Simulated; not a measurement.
## A computed series for Co: response to strain

Take Co in the hcp (Mg type) structure (space group P6_3/mmc, No. 194; ferromagnetic; relaxed with 0.1 eV smearing) as the base.

```
Co
1.0
    2.49356     0.00000     0.00000
   -1.24678     2.15949     0.00000
    0.00000     0.00000     4.03671
Co
2
Direct
  0.33333   0.66667   0.75000
  0.66667   0.33333   0.25000
```

Cartesian axes are those of the cell as printed.

Strains are applied to the cell and any free atomic positions relax; under biaxial strain the out-of-plane vector relaxes too; under stress the whole cell relaxes.

Calculations: PBE (PAW; 420 eV plane waves; scalar-relativistic without spin-orbit coupling), earlier PAW set.

Notes on the quantities. energy relative to the base: free energy F; pressure: mean of the normal stresses, compression positive.

```json
[
 {"case": "base", "energy relative to the base": "0 meV/atom", "volume per atom": "10.87 Å³", "pressure": "0.0 GPa"},
 {"case": "biaxial strain −3.64 %, plane normal [001], relaxed out of plane", "energy relative to the base": "–", "volume per atom": "10.31 Å³", "pressure": "13.9 GPa"},
 {"case": "isotropic strain −0.94 %", "energy relative to the base": "+5.9 meV/atom", "volume per atom": "10.56 Å³", "pressure": "6.4 GPa"},
 {"case": "isotropic strain +1.74 %", "energy relative to the base": "+18 meV/atom", "volume per atom": "11.45 Å³", "pressure": "-9.7 GPa"},
 {"case": "uniaxial strain ε_xx = −2.31 %", "energy relative to the base": "+7.0 meV/atom", "volume per atom": "10.62 Å³", "pressure": "5.4 GPa"},
 {"case": "uniaxial strain ε_xx = −1.33 %", "energy relative to the base": "+2.2 meV/atom", "volume per atom": "10.72 Å³", "pressure": "3.0 GPa"},
 {"case": "uniaxial strain ε_xx = +0.62 %", "energy relative to the base": "+0.5 meV/atom", "volume per atom": "10.94 Å³", "pressure": "-1.3 GPa"},
 {"case": "uniaxial strain ε_yy = −5.57 %", "energy relative to the base": "+43 meV/atom", "volume per atom": "10.26 Å³", "pressure": "14.7 GPa"},
 {"case": "uniaxial stress, 1 GPa compression along x", "energy relative to the base": "+0.1 meV/atom", "volume per atom": "10.85 Å³", "pressure": "–"},
 {"case": "uniaxial stress, 0.5 GPa compression along x", "energy relative to the base": "0.0 meV/atom", "volume per atom": "10.86 Å³", "pressure": "–"}
]
```

Other magnetic orders, which the real material may have, were not ruled out. Stability under load was not tested beyond the relaxation.
